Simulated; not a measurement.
## Effect of strain tensor (xx, yy, zz, yz, xz, xy) = (+0.56, +0.54, −1.52, +0.29, +0.16, −0.99) % on Zr

The parent structure is Zr in the hcp (Mg type) structure (space group P6_3/mmc, No. 194; a = 3.2308 Å, c = 5.1793 Å; relaxed with 0.1 eV smearing). Axes: x lies along a and z along c of the hexagonal cell.

One thing is altered: strain tensor (xx, yy, zz, yz, xz, xy) = (+0.56, +0.54, −1.52, +0.29, +0.16, −0.99) %; the atoms relax in the strained cell.

Computed with DFT with PBE, PAW potentials and a 420 eV plane-wave cutoff, spin-orbit coupling left out, earlier PAW set. Γ-centred 21×21×11 mesh, Fermi–Dirac width 0.1 eV.

* **Volume per atom**: 23.30 Å³ (base 23.41 Å³)
* **Space group**: P-1 (No. 2) (base P6_3/mmc (No. 194))
* **Shortest interatomic distance**: 3.151 Å (base 3.191 Å)
* **Energy relative to the base (free energy F)**: +3.0 meV/atom
* **Pressure (mean of the normal stresses, compression positive)**: 0.5 GPa (base 0.0 GPa)
* **Band gap**: zero (base zero)
* **Largest internal atomic displacement**: 0.023 Å
* **Stress (xx, yy, zz, yz, xz, xy; compression positive)**: (-0.1, -0.1, 1.8, -0.2, -0.1, 0.5) GPa

Stability against distortions was not tested. All final runs are without spin polarisation.
